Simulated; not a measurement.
A free zigzag chain of Au atoms, off equilibrium:

```xyz
2
Lattice="12.5000 0.0000 0.0000 0.0000 11.0000 0.0000 0.0000 0.0000 4.4200" Properties=species:S:1:pos:R:3 pbc="T T T"
Au     5.5350     5.5000     0.0000
Au     6.9650     5.5000     2.2100
```

The numbers are results of PBE (plane waves to 420 eV, PAW), not measurements. Mesh 1×1×68. No spin polarisation, so a magnetic state wasn't tested. It repeats along c; a and b span vacuum. A hypothetical model. Values not marked SOC lack spin–orbit coupling. Fermi–Dirac width 0.02 eV.

**Question.** What forces act on the atoms (eV/Å, in the order given)?

**Answer.** 
```tsv
atom	Fx	Fy	Fz
Au1	0.782	0.000	0.000
Au2	-0.782	0.000	0.000
```
